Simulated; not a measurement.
# SiC: tensor shear ε_xy = +1.43 %

Take SiC in the zinc blende structure (space group F-43m, No. 216; a = 4.380 Å) as the base. Axes: x, y, z lie along the cube axes.

Perturbation: a pure shear with ε_xy = ε_yx = 0.0143; the atoms relax in the strained cell.

The values are results of PBE, PAW, 420 eV (no SOC), not measurements. Settings: 13×13×13 k-points, 0.05 eV Fermi–Dirac smearing.

```tsv
quantity	base	changed	shift
space group	F-43m (No. 216)	Imm2 (No. 44)	–
energy relative to the base (free energy F)	0 meV/atom	+6.4 meV/atom	+6.4 meV/atom
pressure (mean of the normal stresses, compression positive)	0.00 GPa	0.11 GPa	+0.117 GPa
band gap	1.37 eV	1.19 eV	-0.18 eV
gap character	–	indirect, Γ → X	–
smallest direct gap	4.53 eV	4.24 eV	-0.29 eV
valence-band top at Γ (three highest levels, from the VBM)	0.00, 0.00, 0.00 eV	0.00, -0.15, -0.27 eV	–
valley order (the lowest conduction-band minima on the path, energy above the VBM, named in the base's zone)	X along ⟨100⟩ 1.37 eV	X along [001] 1.19 eV; X along [010] 1.23 eV	–
stress (xx, yy, zz, yz, xz, xy; compression positive)	–	(0.17, 0.17, -0.01, 0.00, 0.00, -6.85) GPa	–
```

No phonon test of stability was made. k-point labels follow each cell's own Brillouin zone.
